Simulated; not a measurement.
A geometry from early in the relaxation of the (110) surface of germanium, C on one of 2 atoms under the surface, no caps (bottom of the slab: built like the top, H on every dangling bond, free).

```xyz
16
Lattice="4.0729 0.0000 0.0000 0.0000 5.7600 0.0000 0.0000 0.0000 30.0000" Properties=species:S:1:pos:R:3 pbc="T T T"
Ge     0.0000     0.0000     9.5315
Ge     2.0365     4.3200     9.5315
Ge     2.0365     2.8800    11.5680
Ge     0.0000     1.4400    11.5680
Ge     0.0000     0.0000    13.6044
Ge     2.0365     4.3200    13.6044
Ge     2.0365     2.8800    15.6410
Ge     0.0000     1.4400    15.6410
Ge     0.0000     0.0000    17.6775
Ge     2.0365     4.3200    17.6775
C      2.0365     2.8800    19.7139
Ge     0.0000     1.4400    19.7139
Ge     0.0000     0.0000    21.7504
Ge     2.0365     4.3200    21.7504
H      0.0000     0.9064     8.2497
H      2.0365     3.4136     8.2497
```

Set-up: 16 atoms, 13.5 Å thick at the start with caps and adatoms (thin: gaps and levels are the slab's own); mesh 7x5x1; 0.025 eV smearing; dipole correction on; one frame; held to the start's symmetry, so lower structures may exist; no spin (no spin-polarised run to compare, though such a face may carry moments), no spin-orbit, no U.

Problem. Which of the free atoms feel forces over three tenths of the largest with PBE, and what are they? Held atoms (counted from 1): 7, 8.

Solution. 

```json
[
 {"atom": "Ge12", "Fx (eV/Å)": "0.00", "Fy": "2.05", "Fz": "0.09"},
 {"atom": "Ge10", "Fx (eV/Å)": "0.00", "Fy": "-1.07", "Fz": "1.57"},
 {"atom": "Ge14", "Fx (eV/Å)": "0.00", "Fy": "-0.78", "Fz": "-1.50"}
]
```
